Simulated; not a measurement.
Consider a 20-atom cell of Sr(Zr,Ge)O3 started in the perovskite structure, site fractions Zr 0.500, Ge 0.500, short-range order +0.33 among the nearest mixed sites of the first mixed sublattice (0 is random, a negative value favours unlike neighbours), space group P-1 at the end. Its start:

```yaml
crystal:
  lattice:
    - [4.08713, 4.12556, -0.00180]
    - [-4.09966, 4.13802, -0.00464]
    - [0.00315, -0.00689, 7.84956]
  atoms:
    - { symbol: Sr, position: [0.00493, 0.02192, 0.01390] }
    - { symbol: Sr, position: [0.01249, 0.01903, 0.47755] }
    - { symbol: Sr, position: [0.50758, 0.51774, 0.01694] }
    - { symbol: Sr, position: [0.49659, 0.51120, 0.47763] }
    - { symbol: Ge, position: [0.50890, 0.03653, 0.24565] }
    - { symbol: Zr, position: [0.50604, 0.00112, 0.74790] }
    - { symbol: Ge, position: [0.00208, 0.54014, 0.24989] }
    - { symbol: Zr, position: [0.00246, 0.50331, 0.74799] }
    - { symbol: O, position: [0.53988, 0.96161, 0.01577] }
    - { symbol: O, position: [0.47278, 0.00274, 0.48008] }
    - { symbol: O, position: [0.96797, 0.49712, 0.01646] }
    - { symbol: O, position: [0.03752, 0.46717, 0.48030] }
    - { symbol: O, position: [0.24761, 0.73203, 0.23836] }
    - { symbol: O, position: [0.19545, 0.80389, 0.75352] }
    - { symbol: O, position: [0.74589, 0.24117, 0.25643] }
    - { symbol: O, position: [0.80809, 0.19188, 0.74069] }
    - { symbol: O, position: [0.26330, 0.23194, 0.21898] }
    - { symbol: O, position: [0.30720, 0.30078, 0.77235] }
    - { symbol: O, position: [0.76321, 0.74302, 0.27979] }
    - { symbol: O, position: [0.69479, 0.68896, 0.72879] }
```

Level of theory: PBE (plane waves to 420 eV, PAW). No spin–orbit coupling; PBE gaps are too small against experiment. Its k-point mesh 4×4×3, Fermi–Dirac width 0.01 eV.

Q: Predict the alloy's volume, bond lengths and gap.

A: 
| Item | Result |
|---|---|
| volume per atom | 12.82 Å³ |
| O–Sr bonds (within 1.22 times the sum of covalent radii) | 2.747 Å on average, from 2.572 to 2.932 (40) |
| Sr–Zr bonds (within 1.22 times the sum of covalent radii) | 3.559 Å on average, from 3.549 to 3.572 (16) |
| Ge–Sr bonds (within 1.22 times the sum of covalent radii) | 3.378 Å on average, from 3.367 to 3.388 (16) |
| Ge–O bonds (within 1.22 times the sum of covalent radii) | 1.961 Å on average, from 1.864 to 2.010 (12) |
| check of the structure type | not passed: over a tenth of the atoms count other neighbours than the ideal type within 1.2 times their shortest bond (scaled by covalent radii), so no mixing enthalpy is given |
| PBE gap over the mesh and listed points off it | 1.97 eV |
